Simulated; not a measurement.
Cost and result by functional for the surface energy, mean of two unlike faces, of the (0001) surface of MgB2 in its 1x1 cell (cut with top plane Mg, bottom plane 2 B), outermost plane spacing 1.76 Å in the ideal cut, in the program (plane waves, PAW). Single points on the PBE structure, on one kind of machine; costs are rough ratios of the slab run's core time (references not counted) to the cheapest single point. r2SCAN's cost holds its higher cutoff (500 against 420 eV). Differences are taken against r2SCAN for comparison alone: no measured value is at hand, so the table doesn't rank accuracy.

Slab: 12 atoms, B8Mg4, 12.3 Å thick at the start; k 14x14x1, smearing 0.1 eV, dipole-corrected; all atoms relaxed; symmetry of the start imposed; no spin, no spin-orbit, no U. These notes are the PBE run's.

| functional | relative cost | surface energy, mean of two unlike faces, (J/m²) | less r2SCAN (J/m²) |
|---|---|---|---|
| PBEsol | 1 | 2.15 | -0.03 |
| RPBE | 1 | 1.83 | -0.34 |
| LDA | 1 | 2.26 | 0.08 |
| r2SCAN | 2 | 2.17 | 0.00 |
| PBE (the relaxed run's value) | – | 1.97 | -0.20 |

The values span 0.43 J/m², while the single points' costs differ by a factor of roughly 2. Differences are of unrounded values.

The program is a code for electronic structure.
